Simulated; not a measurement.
The program is run on Co3N (Pnma, 16 atoms in the cell), and the run fails. The aim is a self-consistent single point with DFT, PBE, plane waves, default PAW files.

This input was run:

Input:
```yaml
crystal:
  lattice:
    - [4.875914, 0.000000, 0.000000]
    - [0.000000, 6.464179, 0.000000]
    - [0.000000, 0.000000, 4.332762]
  atoms:
    - { symbol: Co, position: [0.036000, 0.250000, 0.852000], spin: 3.0 }
    - { symbol: Co, position: [0.536000, 0.250000, 0.648000], spin: 3.0 }
    - { symbol: Co, position: [0.964000, 0.750000, 0.148000], spin: 3.0 }
    - { symbol: Co, position: [0.464000, 0.750000, 0.352000], spin: 3.0 }
    - { symbol: Co, position: [0.186000, 0.063000, 0.328000], spin: 3.0 }
    - { symbol: Co, position: [0.686000, 0.437000, 0.172000], spin: 3.0 }
    - { symbol: Co, position: [0.814000, 0.563000, 0.672000], spin: 3.0 }
    - { symbol: Co, position: [0.314000, 0.937000, 0.828000], spin: 3.0 }
    - { symbol: Co, position: [0.814000, 0.937000, 0.672000], spin: 3.0 }
    - { symbol: Co, position: [0.314000, 0.563000, 0.828000], spin: 3.0 }
    - { symbol: Co, position: [0.186000, 0.437000, 0.328000], spin: 3.0 }
    - { symbol: Co, position: [0.686000, 0.063000, 0.172000], spin: 3.0 }
    - { symbol: N, position: [0.390000, 0.250000, 0.050000] }
    - { symbol: N, position: [0.890000, 0.250000, 0.450000] }
    - { symbol: N, position: [0.610000, 0.750000, 0.950000] }
    - { symbol: N, position: [0.110000, 0.750000, 0.550000] }
basis:
  ecutwfc: 65.0
kpoints:
  mp_grid: { grid: [5, 4, 5] }
hamiltonian:
  xc: pbe
  pseudopotentials: { kind: paw }
magnetization:
  spin_polarized: true
scf:
  occupations: { method: gaussian, width: 0.05 }
output:
  forces: true
  eigenvalues: true
  stress: true
```

The program printed (abridged):

```
SCF iter   1: F=—  HF=-57567.353649 eV  |F-HF|=—  |Δ(HF+E_count)|=         —  Δρ=2.22e0 (↑2.22e0 ↓1.47e0)  dr2=1.01e4  dr2_m=1.97e2  M=0.546 μB ∫|m|=0.569 μB  β_m=0.30  ethr=3.10e-3  ⟨swp⟩=1.0  Hψ=8752  notcnv=0
Mixer restart at iter 1: flushing history
all-band conjugate gradients solve this SCF's bands
preconditioner: auto → none
   [... lines left out ...]
SCF iter  17: F=—  HF=-48744.894680 eV  |F-HF|=—  |Δ(HF+E_count)|=   3.40e-6  Δρ=9.35e-7 (↑8.46e-7 ↓9.35e-7)  dr2=1.28e-9  dr2_m=7.17e-10  M=0.000 μB ∫|m|=0.000 μB  β_m=0.99  ethr=1.03e-11  ⟨swp⟩=1.1  Hψ=23052  notcnv=0
SCF iter  18: F=-48744.894680 eV  HF=-48744.894680 eV  |F-HF|=7.28e-12  |Δ(HF+E_count)|=  2.18e-10  Δρ=1.28e-7 (↑1.25e-7 ↓1.28e-7)  dr2=4.63e-11  dr2_m=8.79e-12  M=0.000 μB ∫|m|=0.000 μB  ethr=1.00e-12  ⟨swp⟩=1.3  Hψ=8733  notcnv=0
Error: refused after 18 iterations: one_centre_occupation = 2.19e0 (threshold 2.00e0); read on the Co atom at site 3 (counted from 0), in its partial waves of l = 1. The loop had accepted its state. The figure is how many electrons the atom's PAW partial-wave expansion lays in one spin orbital inside its sphere. Of a state that the partial waves describe, at an atom whose sphere does not reach far into another's, it is at most what a level can hold: about one, and more with the corrected tetrahedra; the threshold leaves room over one. Most likely the run has filled a ghost state, a level that the dataset's projectors bind and the atom lacks (a dataset that is sound under one [...]
```

Question: What is wrong, and how is it fixed?

Answer: The fault is a basis or grid far too coarse for these potentials. The error of an incomplete plane-wave basis or grid does not cancel at such settings. To fix it, restore the cutoff that the potentials need and check convergence. The run ended without a result after 18 iterations.

An input that runs soundly differs in these lines (not the only fix; some lines may just follow from the change or write a value another way):
```diff
-basis:
-  ecutwfc: 65.0
```

With that input, the run converged in 15 iterations: free energy E − TS (on the zero of these files) -63044.6963 eV; Fermi level (on the code's own zero) 21.04 eV; pressure 20.92 GPa; largest force (vector length) 1.136 eV/Å; size of the cell's spin moment 11.69 μB (DFT, PBE, plane waves, default PAW files).

On the sound input: the starting cell was generated: these elements placed on a structure prototype, without a prior relaxation; it need not be a known phase or ordering of this composition. The magnetic order is the one reached from the typed start; others were not searched systematically. With a pressure of about 21 GPa the cell is away from its equilibrium volume at this level. Forces in this geometry exceed 1 eV/Å. The program's pressure includes its estimate of the finite-basis (Pulay) stress.
